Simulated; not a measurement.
Defect migration in TiAl3 (I4/mmm): Al vacancy, neutral cell. Calculation: PBE, PAW (plane waves to 420 eV).

72-site cell at the relaxed PBE lattice, a 2×2×2 k-point mesh shifted by half a step, smearing 0.10 eV, spin-restricted, no finite-size correction. Energies are static. Forms of the defect that were not tried may lie lower. The start lies 0.24 eV above the lowest site run (PBE).

Barriers: single points on a 3×3×4 k-point mesh shifted by half a step at the bands' geometries.

The step: a nearby Al atom hops onto the vacant site; the atom moves 2.59 Å along (-0.48, 0.48, 0.00) of the unit cell; the moving atom starts with neighbours 2 Al at 2.71, Al at 2.76, 2 Al at 2.82, 2 Al at 2.92; 2 Ti at 2.87, 2 Ti at 2.91 Å and ends with 2 Al at 2.71, Al at 2.76, 2 Al at 2.82, 2 Al at 2.92; 2 Ti at 2.87, 2 Ti at 2.91 Å.

**Question.** What is the computed migration barrier of this step (PBE, PAW)?

**Answer.** 0.51 eV, the same both ways. At the saddle the moving atom has neighbours 2 Al at 2.65, 4 Al at 2.95; 2 Ti at 2.64 Å. The saddle point's order was not checked, and it lies on a symmetry element of the cell, where a band can be held.
